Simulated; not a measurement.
CoCl2 (R-3m, No. 166)

All values below come from PBE0 (PAW).

Settings: plane-wave cutoff 500 eV, 8×8×8 k mesh, gaussian smearing 0.02 eV, spin-polarised start, scalar-relativistic PAW data made under PBE.

Cell (relaxed with r²SCAN):

```cif
data_Cl2Co
_chemical_formula_sum 'Co1 Cl2'
_space_group_name_H-M_alt 'P 1'
_space_group_IT_number 1
_cell_length_a 6.32599
_cell_length_b 6.32599
_cell_length_c 6.32599
_cell_angle_alpha 32.581
_cell_angle_beta 32.581
_cell_angle_gamma 32.581
loop_
_space_group_symop_operation_xyz
  'x, y, z'
loop_
_atom_site_label
_atom_site_type_symbol
_atom_site_fract_x
_atom_site_fract_y
_atom_site_fract_z
_atom_site_occupancy
Co1 Co 0.00000 0.00000 0.00000 1
Cl1 Cl 0.74016 0.74016 0.74016 1
Cl2 Cl 0.25984 0.25984 0.25984 1
```

- band gap = 4.95 eV (on the SCF k mesh)

Note: the magnetic order was assumed (ferromagnetic, high-spin Co, 3 μB per cell), not searched for or taken from measurement; a magnet's gap depends somewhat on the PAW data; the cell comes from a level without a dispersion term, which matters for the spacing of layers, chains or molecules; cell and atoms aren't relaxed at this level (largest force component 0.05 eV/Å, pressure 1.2 GPa); the cell has widely spaced layers and the level no dispersion term, so their spacing and the moduli can rest on weak binding.

Static lattice: no zero-point or thermal effects.
